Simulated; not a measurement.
Structure of molten Si24O51Y2 (periodic cell): The frame is taken from the liquid, at a set temperature of 3500 K (mean kinetic temperature of the stretch 3569 K), run with the CHGNet potential and a short-range wall. O atoms were pushed apart under 1.9 Å during the dynamics, to hinder bonds among them. The volume is set by the preparation, not predicted. It is a model cell: composition and starting density were chosen by hand, and all elements were melted together. Levels lie close to the Fermi energy in this frame, and no moments were tried. The stretch lasted under a few ps.

```
CELL_PARAMETERS angstrom
     10.51372     0.00000     0.00000
      0.00000    10.51372     0.00000
      0.00000     0.00000    10.51372
ATOMIC_POSITIONS crystal
  Si 0.61142 0.50589 0.75531
  Si 0.53765 0.82540 0.95251
  Si 0.93059 0.65744 0.16000
  Si 0.69429 0.81692 0.46279
  Si 0.51606 0.87816 0.66602
  Si 0.25235 0.78300 0.79738
  Si 0.14919 0.94832 0.47462
  Si 0.11335 0.04323 0.77779
  Si 0.21364 0.50328 0.82357
  Si 0.17445 0.66147 0.54046
  Si 0.90897 0.53750 0.42072
  Si 0.35502 0.10026 0.60286
  Si 0.62162 0.23788 0.29244
  Si 0.13198 0.90774 0.17267
  Si 0.68673 0.25892 0.84295
  Si 0.11522 0.42035 0.26064
  Si 0.90653 0.00671 0.59998
  Si 0.68562 0.78914 0.21527
  Si 0.57496 0.25678 0.60782
  Si 0.39384 0.35947 0.24133
  Si 0.42387 0.38749 0.97236
  Si 0.93082 0.17503 0.96108
  Si 0.98419 0.44733 0.02472
  Si 0.88467 0.25503 0.36792
  O  0.76863 0.25078 0.23641
  O  0.26089 0.44343 0.31869
  O  0.27438 0.38901 0.95440
  O  0.63670 0.21301 0.48078
  O  0.48439 0.01828 0.59399
  O  0.65638 0.91203 0.32520
  O  0.03050 0.07538 0.92862
  O  0.37332 0.79752 0.70096
  O  0.64442 0.18418 0.70590
  O  0.42526 0.22907 0.66764
  O  0.26427 0.10758 0.74235
  O  0.77915 0.93496 0.59633
  O  0.02318 0.29064 0.27969
  O  0.52478 0.11531 0.26329
  O  0.68137 0.66213 0.79256
  O  0.27829 0.85380 0.22745
  O  0.47242 0.53055 0.84295
  O  0.58596 0.67578 0.19471
  O  0.54362 0.29283 0.95465
  O  0.79592 0.18263 0.86885
  O  0.24233 0.63359 0.88036
  O  0.04576 0.94403 0.59557
  O  0.73716 0.68436 0.41502
  O  0.21322 0.11012 0.51825
  O  0.73039 0.40167 0.81929
  O  0.21617 0.83168 0.48387
  O  0.97396 0.10117 0.73058
  O  0.05891 0.95591 0.35763
  O  0.83907 0.79576 0.16739
  O  0.02729 0.55039 0.53016
  O  0.15566 0.89851 0.84174
  O  0.92258 0.13692 0.47099
  O  0.02296 0.47233 0.84621
  O  0.94047 0.59664 0.28503
  O  0.88116 0.56283 0.05830
  O  0.42845 0.45477 0.10990
  O  0.30411 0.49201 0.71443
  O  0.40646 0.78552 0.98183
  O  0.29114 0.61276 0.45070
  O  0.17768 0.00950 0.07732
  O  0.52821 0.37741 0.31964
  O  0.59914 0.90011 0.08092
  O  0.04206 0.75513 0.14957
  O  0.56915 0.78793 0.54851
  O  0.92081 0.30868 0.03229
  O  0.11827 0.47684 0.13440
  O  0.84330 0.41345 0.42013
  O  0.31594 0.23259 0.21308
  O  0.55490 0.41235 0.60661
  O  0.12673 0.67945 0.69965
  O  0.57043 0.91291 0.81410
  Y  0.38932 0.02637 0.12822
  Y  0.30814 0.66853 0.24425
```

These are PBE, scalar-relativistic without spin-orbit coupling (plane waves to 420 eV, PAW) values and carry that method's errors. Sampling: the zone centre alone; Fermi-Dirac width 0.1 eV; no spin polarisation. One k-point is coarse where levels lie close to the Fermi energy, as here: forces can move by some tenths of an eV/Å on a denser mesh.

### Question
What static pressure (without the ions' kinetic part) does the frame have on this sampling and cutoff?

### Answer
-2.82 GPa

### Question
Give the DFT forces beside those of the CHGNet potential, and the mean absolute difference of the components.

### Answer

| atom | Fx | Fy | Fz | Fx CHGNet | Fy CHGNet | Fz CHGNet |
|---|---|---|---|---|---|---|
| Si1 | -0.40 | 2.09 | 0.79 | 0.37 | 1.55 | 0.37 |
| Si2 | 6.64 | 2.36 | -1.86 | 6.08 | 2.84 | -1.16 |
| Si3 | -3.34 | 8.82 | -4.17 | -2.77 | 8.51 | -4.05 |
| Si4 | -1.12 | 3.79 | 0.32 | -0.72 | 3.71 | -0.02 |
| Si5 | -1.97 | -0.77 | 1.07 | -1.94 | -0.35 | 0.85 |
| Si6 | -1.98 | -4.99 | 0.05 | -2.41 | -4.68 | 0.35 |
| Si7 | -4.39 | 11.21 | 0.98 | -5.05 | 11.51 | 0.84 |
| Si8 | 1.84 | -0.48 | 0.68 | 1.52 | 0.08 | 0.80 |
| Si9 | -4.31 | -3.64 | 2.90 | -5.02 | -3.16 | 4.21 |
| Si10 | 0.20 | -0.04 | 2.43 | -0.61 | -0.07 | 2.12 |
| Si11 | 2.85 | 5.82 | 3.26 | 2.39 | 6.85 | 3.53 |
| Si12 | -3.05 | 4.24 | 3.34 | -3.52 | 4.07 | 3.17 |
| Si13 | -3.21 | -1.31 | 4.77 | -2.88 | -1.30 | 5.00 |
| Si14 | -1.30 | -3.31 | 4.18 | -2.06 | -2.73 | 3.93 |
| Si15 | -10.38 | 5.12 | -2.99 | -9.46 | 3.82 | -2.54 |
| Si16 | 1.66 | -6.00 | 8.99 | 1.17 | -5.41 | 8.09 |
| Si17 | 2.71 | 5.90 | -0.18 | 3.29 | 6.38 | -0.53 |
| Si18 | -1.50 | 1.67 | -1.27 | -1.33 | 1.70 | -1.73 |
| Si19 | -6.15 | 5.05 | -3.49 | -5.98 | 4.05 | -3.34 |
| Si20 | -1.30 | 0.87 | -0.40 | -1.49 | 0.95 | -0.51 |
| Si21 | 1.22 | 3.36 | -3.09 | 1.29 | 3.01 | -2.34 |
| Si22 | -3.39 | 0.93 | -2.41 | -3.72 | 0.17 | -2.36 |
| Si23 | 2.13 | 2.55 | -5.91 | 2.15 | 2.20 | -5.22 |
| Si24 | 0.31 | -0.09 | 0.13 | 0.36 | -0.10 | -0.12 |
| O25 | 0.73 | -0.50 | 2.81 | 0.41 | -0.36 | 2.92 |
| O26 | 0.13 | -1.10 | -1.85 | -0.13 | -1.22 | -1.77 |
| O27 | -1.98 | -0.02 | -2.72 | -2.23 | 0.08 | -3.55 |
| O28 | 1.30 | -0.53 | -5.85 | 1.13 | -0.39 | -5.97 |
| O29 | -0.44 | -3.05 | -0.08 | -0.56 | -3.42 | -0.23 |
| O30 | 1.75 | -3.54 | 1.97 | 1.83 | -3.60 | 2.29 |
| O31 | 1.72 | 0.04 | 0.87 | 1.91 | -0.20 | 0.38 |
| O32 | 0.69 | 1.38 | 0.32 | 0.81 | 1.35 | 0.35 |
| O33 | 4.69 | -2.27 | 7.74 | 4.45 | -1.75 | 7.55 |
| O34 | -0.13 | -0.63 | -3.62 | 0.05 | -0.03 | -3.36 |
| O35 | -3.48 | -2.62 | 1.57 | -3.66 | -2.80 | 1.96 |
| O36 | -2.08 | -2.46 | -1.88 | -2.09 | -2.53 | -1.95 |
| O37 | -0.73 | 0.93 | 1.08 | -0.29 | 1.31 | 1.05 |
| O38 | 1.77 | 1.70 | -1.19 | 1.72 | 2.09 | -0.95 |
| O39 | -2.05 | -3.02 | -1.04 | -2.20 | -3.28 | -1.06 |
| O40 | -1.18 | 2.19 | -0.67 | -0.69 | 2.30 | -0.54 |
| O41 | 2.01 | -2.83 | 1.23 | 1.85 | -3.06 | 1.40 |
| O42 | -0.09 | 0.60 | 0.43 | -0.40 | 0.52 | 0.46 |
| O43 | 1.66 | -2.10 | -1.12 | 1.69 | -1.52 | -1.80 |
| O44 | 9.88 | -6.87 | 5.78 | 9.54 | -6.13 | 5.71 |
| O45 | 0.56 | 7.04 | 3.46 | 0.58 | 6.76 | 3.28 |
| O46 | 0.40 | -1.43 | -0.09 | 0.58 | -1.87 | -0.07 |
| O47 | 3.42 | -2.37 | -0.38 | 3.60 | -2.24 | -0.21 |
| O48 | 2.44 | -3.75 | -1.64 | 2.82 | -3.96 | -2.06 |
| O49 | -1.70 | 2.16 | -0.94 | -2.33 | 3.09 | -1.20 |
| O50 | 5.28 | -10.55 | 1.74 | 5.69 | -11.20 | 1.85 |
| O51 | -1.55 | -0.93 | -3.21 | -1.66 | -0.77 | -3.12 |
| O52 | -0.37 | -0.25 | -6.16 | 0.04 | -0.11 | -6.02 |
| O53 | -3.23 | -2.02 | 0.56 | -3.46 | -1.96 | 0.73 |
| O54 | -0.63 | 1.47 | -3.01 | -0.69 | 1.43 | -3.31 |
| O55 | 0.64 | 0.04 | -1.05 | 0.86 | -0.23 | -1.36 |
| O56 | -1.57 | 1.29 | -0.68 | -2.02 | 0.90 | 0.03 |
| O57 | 2.63 | -0.75 | 4.47 | 2.87 | -0.71 | 4.43 |
| O58 | 0.88 | -3.58 | 6.60 | 1.21 | -4.31 | 6.56 |
| O59 | 0.55 | -2.86 | -1.83 | 0.19 | -2.69 | -2.00 |
| O60 | -0.04 | -0.16 | 3.07 | 0.22 | -0.04 | 3.12 |
| O61 | 1.33 | -1.91 | -4.91 | 1.90 | -2.08 | -5.31 |
| O62 | -5.90 | -0.61 | 0.51 | -5.40 | -0.87 | 0.44 |
| O63 | -1.57 | 1.36 | 0.26 | -1.42 | 1.49 | 0.93 |
| O64 | 0.65 | 0.59 | 0.50 | 1.14 | 0.35 | 0.88 |
| O65 | 0.73 | -2.27 | -1.18 | 0.79 | -2.39 | -1.32 |
| O66 | 0.05 | -0.54 | -1.29 | -0.05 | -0.45 | -1.23 |
| O67 | 7.18 | 3.48 | -0.63 | 7.03 | 3.07 | -0.93 |
| O68 | -0.07 | 1.20 | 1.47 | -0.59 | 1.39 | 2.18 |
| O69 | 0.58 | -0.49 | 0.89 | 0.69 | 0.15 | 0.63 |
| O70 | -2.70 | 3.05 | -9.41 | -2.40 | 2.74 | -8.80 |
| O71 | -2.23 | -7.06 | -0.20 | -2.02 | -7.47 | -0.40 |
| O72 | 0.39 | -0.76 | -1.29 | 0.63 | -0.45 | -0.91 |
| O73 | 2.72 | 2.85 | 3.30 | 2.81 | 3.16 | 3.26 |
| O74 | 2.57 | 2.28 | -3.48 | 3.12 | 2.38 | -3.55 |
| O75 | -0.58 | -1.23 | 0.37 | -0.62 | -1.70 | -0.08 |
| Y76 | 0.74 | 1.10 | 1.45 | 0.71 | 0.54 | 1.08 |
| Y77 | 2.46 | -2.85 | 0.81 | 2.37 | -2.89 | 0.26 |
(forces in eV/Å)
Mean absolute difference 0.305 eV/Å against an r.m.s. DFT component of 3.18 eV/Å.
